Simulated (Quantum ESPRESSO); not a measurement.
**Input and output of a self-consistent single point for Ti₃NbAl₂ (P-3m1, 6 atoms in the cell) (Quantum ESPRESSO)**

Level of theory: PBEsol, PseudoDojo standard norm-conserving (PBESOL) pseudopotentials (plane waves; Quantum ESPRESSO).

Input:

```fortran
&control
    calculation = 'scf',
    prefix = 'Ti3NbAl2',
    outdir = './out',
    pseudo_dir = './',
    verbosity = 'high',
    tprnfor = .true.,
    tstress = .true.,
/
&system
    ibrav = 4,
    celldm(1) = 8.663524893,
    celldm(3) = 1.19260821632,
    nat = 6,
    ntyp = 3,
    ecutwfc = 85,
    occupations = 'smearing',
    smearing = 'marzari-vanderbilt',
    degauss = 0.0036749,
/
&electrons
    conv_thr = 1.0e-11,
    mixing_beta = 0.4,
/
ATOMIC_SPECIES
Ti    47.8670  Ti.upf
Al    26.9815  Al.upf
Nb    92.9064  Nb.upf
ATOMIC_POSITIONS crystal
Ti    0.333333333    0.666666667    0.728300000
Ti    0.666666667    0.333333333    0.271700000
Ti    0.000000000    0.000000000    0.000000000
Al    0.333333333    0.666666667    0.233510000
Al    0.666666667    0.333333333    0.766490000
Nb    0.000000000    0.000000000    0.500000000
K_POINTS automatic
6 6 4  0 0 0
```

The program printed (abridged):

```
     G-vector sticks info
     --------------------
     sticks:   dense  smooth     PW     G-vecs:    dense   smooth      PW
     Sum        1765    1765    499                71221    71221   10575

     bravais-lattice index     =            4
     lattice parameter (alat)  =       8.6635  a.u.
     unit-cell volume          =     671.6025 (a.u.)^3
     number of atoms/cell      =            6
     number of atomic types    =            3
     number of electrons       =        55.00
     number of Kohn-Sham states=           34
     kinetic-energy cutoff     =      85.0000  Ry
     charge density cutoff     =     340.0000  Ry
     scf convergence threshold =      1.0E-11
     mixing beta               =       0.4000
     number of iterations used =            8  plain     mixing
     Exchange-correlation= PBESOL
                           (   1   4  10   8   0   0   0)

     crystal axes: (cart. coord. in units of alat)
               a(1) = (   1.000000   0.000000   0.000000 )
               a(2) = (  -0.500000   0.866025   0.000000 )
               a(3) = (   0.000000   0.000000   1.192608 )

     reciprocal axes: (cart. coord. in units 2 pi/alat)
               b(1) = (  1.000000  0.577350 -0.000000 )
               b(2) = (  0.000000  1.154701  0.000000 )
               b(3) = (  0.000000 -0.000000  0.838498 )

     ./Ti.upf
     Pseudo is Norm-conserving + core correction, Zval = 12.0
     Using radial grid of 1586 points,  6 beta functions with:

     ./Al.upf
     Pseudo is Norm-conserving + core correction, Zval =  3.0
     Using radial grid of 1876 points,  6 beta functions with:

     ./Nb.upf
     Pseudo is Norm-conserving + core correction, Zval = 13.0
     Using radial grid of 1660 points,  6 beta functions with:

     atomic species   valence    mass     pseudopotential
     Ti               12.00    47.86700     Ti( 1.00)
     Al                3.00    26.98150     Al( 1.00)
   [... lines left out ...]
         5        Al     tau(   5) = (   0.5000000   0.2886751   0.9141223  )
         6        Nb     tau(   6) = (   0.0000000   0.0000000   0.5963041  )

   Crystallographic axes

     site n.     atom                  positions (cryst. coord.)
         1        Ti     tau(   1) = (  0.3333333  0.6666667  0.7283000  )
         2        Ti     tau(   2) = (  0.6666667  0.3333333  0.2717000  )
         3        Ti     tau(   3) = (  0.0000000  0.0000000  0.0000000  )
         4        Al     tau(   4) = (  0.3333333  0.6666667  0.2335100  )
         5        Al     tau(   5) = (  0.6666667  0.3333333  0.7664900  )
         6        Nb     tau(   6) = (  0.0000000  0.0000000  0.5000000  )

     number of k points=    24  Marzari-Vanderbilt smearing, width (Ry)=  0.0037
                       cart. coord. in units 2pi/alat
        k(    1) = (   0.0000000   0.0000000   0.0000000), wk =   0.0138889
        k(    2) = (   0.0000000   0.0000000   0.2096246), wk =   0.0277778
        k(    3) = (   0.0000000   0.0000000  -0.4192492), wk =   0.0138889
   [... 21 lines left out ...]

     Dense  grid:    71221 G-vectors     FFT dimensions: (  54,  54,  64)

     Initial potential from superposition of free atoms

     starting charge      54.9888, renormalised to      55.0000
     Self-consistent Calculation

     iteration #  1     ecut=    85.00 Ry     beta= 0.40
     Davidson diagonalization with overlap

---- Real-time Memory Report at c_bands before calling an iterative solver
           206 MiB given to the printing process from OS
           171 MiB allocation reported by mallinfo(arena+hblkhd)
------------------
     ethr =  1.00E-02,  avg # of iterations =  2.0

     Threshold (ethr) on eigenvalues was too large:
     Diagonalizing with lowered threshold

     Davidson diagonalization with overlap

---- Real-time Memory Report at c_bands before calling an iterative solver
           220 MiB given to the printing process from OS
           179 MiB allocation reported by mallinfo(arena+hblkhd)
------------------
     ethr =  8.86E-04,  avg # of iterations =  2.3

     total energy              =    -489.56677967 Ry
     estimated scf accuracy    <       0.51830034 Ry

     iteration #  2     ecut=    85.00 Ry     beta= 0.40
     Davidson diagonalization with overlap

   [... lines left out ...]
------------------
     ethr =  9.42E-04,  avg # of iterations =  4.9

     total energy              =    -489.70712446 Ry
     estimated scf accuracy    <       0.05128060 Ry

   [... 16 blocks of this kind left out ...]

     iteration # 20     ecut=    85.00 Ry     beta= 0.40
     Davidson diagonalization with overlap

---- Real-time Memory Report at c_bands before calling an iterative solver
           243 MiB given to the printing process from OS
           217 MiB allocation reported by mallinfo(arena+hblkhd)
------------------
     ethr =  1.00E-13,  avg # of iterations =  1.0

     total energy              =    -489.73126731 Ry
     estimated scf accuracy    <          3.0E-11 Ry

     iteration # 21     ecut=    85.00 Ry     beta= 0.40
     Davidson diagonalization with overlap

---- Real-time Memory Report at c_bands before calling an iterative solver
           243 MiB given to the printing process from OS
           217 MiB allocation reported by mallinfo(arena+hblkhd)
------------------
     ethr =  1.00E-13,  avg # of iterations =  1.4
     End of self-consistent calculation

          k = 0.0000 0.0000 0.0000 (  8881 PWs)   bands (ev):

   -43.8667 -43.8458 -43.7976 -41.6077 -20.3173 -20.3048 -20.3048 -20.2910
   -20.2219 -20.2219 -20.1869 -20.1362 -20.1362 -17.7353 -17.7353 -17.6546
     4.5610   8.2755   9.4240   9.7748   9.7748  10.7803  11.1501  11.1501
    11.4765  11.4765  11.6416  11.6416  13.9106  13.9106  14.0324  14.3855
    14.7712  14.7712

     occupation numbers
     1.0000   1.0000   1.0000   1.0000   1.0000   1.0000   1.0000   1.0000
     1.0000   1.0000   1.0000   1.0000   1.0000   1.0000   1.0000   1.0000
     1.0000   1.0000   1.0000   1.0000   1.0000   1.0000   1.0000   1.0000
     1.0000   1.0000   1.0000   1.0000   0.0000   0.0000   0.0000   0.0000
     0.0000   0.0000

          k = 0.0000 0.0000 0.2096 (  8904 PWs)   bands (ev):

   -43.8644 -43.8479 -43.7971 -41.6087 -20.3167 -20.3033 -20.3033 -20.2902
   -20.2209 -20.2209 -20.1530 -20.1383 -20.1383 -17.7360 -17.7360 -17.7025
     4.9099   7.2614   9.8848   9.8848  10.1560  10.8152  10.8152  11.0985
    11.4474  11.4474  11.9568  11.9568  13.6806  14.1312  14.1312  14.6299
    14.7690  14.7690

     occupation numbers
     1.0000   1.0000   1.0000   1.0000   1.0000   1.0000   1.0000   1.0000
     1.0000   1.0000   1.0000   1.0000   1.0000   1.0000   1.0000   1.0000
     1.0000   1.0000   1.0000   1.0000   1.0000   1.0000   1.0000   1.0000
     1.0000   1.0000   1.0000   1.0000   0.0000   0.0000   0.0000   0.0000
     0.0000   0.0000

   [... 22 blocks of this kind left out ...]

     the Fermi energy is    12.4003 ev

!    total energy              =    -489.73126731 Ry
     estimated scf accuracy    <          2.0E-12 Ry
     smearing contrib. (-TS)   =      -0.00027517 Ry
     internal energy E=F+TS    =    -489.73099214 Ry

     The total energy is F=E-TS. E is the sum of the following terms:
     one-electron contribution =    -177.98531416 Ry
     hartree contribution      =     108.78180001 Ry
     xc contribution           =     -82.25382130 Ry
     ewald contribution        =    -338.27365669 Ry

     convergence has been achieved in  21 iterations

     Forces acting on atoms (cartesian axes, Ry/au):

     atom    1 type  1   force =     0.00000000    0.00000000   -0.00270874
     atom    2 type  1   force =     0.00000000    0.00000000    0.00270874
     atom    3 type  1   force =     0.00000000    0.00000000    0.00000000
     atom    4 type  2   force =     0.00000000    0.00000000    0.00167134
     atom    5 type  2   force =     0.00000000    0.00000000   -0.00167134
     atom    6 type  3   force =     0.00000000    0.00000000    0.00000000

     Total force =     0.004501     Total SCF correction =     0.000001

          total   stress  (Ry/bohr**3)                   (kbar)     P=      -30.64
  -0.00019623   0.00000000  -0.00000000          -28.87        0.00       -0.00
   0.00000000  -0.00019623  -0.00000000            0.00      -28.87       -0.00
  -0.00000000  -0.00000000  -0.00023244           -0.00       -0.00      -34.19

   JOB DONE.
```

The run converged in 21 iterations.

The starting cell comes from a database of computed structures (which also holds hypothetical and non-ambient phases and stackings), without a prior relaxation at this level. Spin polarisation is off. With a pressure of about -3 GPa the cell is away from its equilibrium volume at this level.

Cost on one core of a shared machine: roughly 6 min.
